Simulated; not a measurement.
## A computed series for Rh: response to strain

Start from Rh in the fcc (Cu type) structure (space group Fm-3m, No. 225; a = 3.755 Å; relaxed with 0.1 eV smearing). Axes: x, y, z lie along the cube axes.

Strains are applied to the cell and any free atomic positions relax.

All numbers come from LDA, no SOC.

Notes on the quantities. energy relative to the base: free energy F; pressure: mean of the normal stresses, compression positive.

```
variant                         energy relative to the base  volume per atom  pressure
------------------------------  ---------------------------  ---------------  --------
base                                             0 meV/atom         13.24 Å³   0.0 GPa
uniaxial strain ε_zz = −3.00 %                 +20 meV/atom         12.84 Å³  10.5 GPa
uniaxial strain ε_zz = −2.00 %                +8.6 meV/atom         12.97 Å³   6.8 GPa
uniaxial strain ε_zz = −1.00 %                +2.1 meV/atom         13.11 Å³   3.3 GPa
uniaxial strain ε_zz = −0.50 %                +0.5 meV/atom         13.17 Å³   1.6 GPa
uniaxial strain ε_zz = +0.50 %                +0.5 meV/atom         13.30 Å³         ?
uniaxial strain ε_zz = +1.00 %                +2.0 meV/atom         13.37 Å³  -3.0 GPa
uniaxial strain ε_zz = +2.00 %                +7.9 meV/atom         13.50 Å³  -5.9 GPa
uniaxial strain ε_zz = +2.50 %                 +12 meV/atom         13.57 Å³  -7.2 GPa
uniaxial strain ε_zz = +3.00 %                 +17 meV/atom         13.63 Å³  -8.5 GPa
```

Problem. What belongs in the blanks?

Solution. 
- uniaxial strain ε_zz = +0.50 %, pressure: -1.5 GPa

Whether these cells are dynamically stable was not tested. All final runs are without spin polarisation. Rh lies near a magnetic instability that expansion can trigger; it was not tested.
